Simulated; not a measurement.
The reference is CdGeAs$_{2}$ in the chalcopyrite structure (space group I-42d, No. 122).

```
CELL_PARAMETERS angstrom
     -3.02387     3.02387     5.74560
      3.02387    -3.02387     5.74560
      3.02387     3.02387    -5.74560
ATOMIC_POSITIONS crystal
  Cd 0.75000 0.25000 0.50000
  Cd 0.00000 0.00000 0.00000
  Ge 0.25000 0.75000 0.50000
  Ge 0.50000 0.50000 0.00000
  As 0.15168 0.12500 0.52668
  As 0.59832 0.62500 0.47332
  As 0.37500 0.84832 0.97332
  As 0.87500 0.40168 0.02668
```

All numbers come from PBE, PAW, 420 eV (no SOC), earlier PAW set.

Before the change:

Volume per atom: 26.27 Å³
c/a ratio: 1.900

Now apply this change: full substitution Ge → Ga; the structure is relaxed again.

Q: Predict the new volume per atom.

A: The volume per atom drops by 0.12 Å³ (26.27 Å³ → 26.15 Å³).

Q: What happens to the c/a ratio?

A: The c/a ratio goes up by 0.004, from 1.900 to 1.904.

Whether these cells are dynamically stable was not tested. As relaxed here, CdGaAs2 is a hypothetical phase, not in the database extracts checked. The final runs are not spin-polarised.
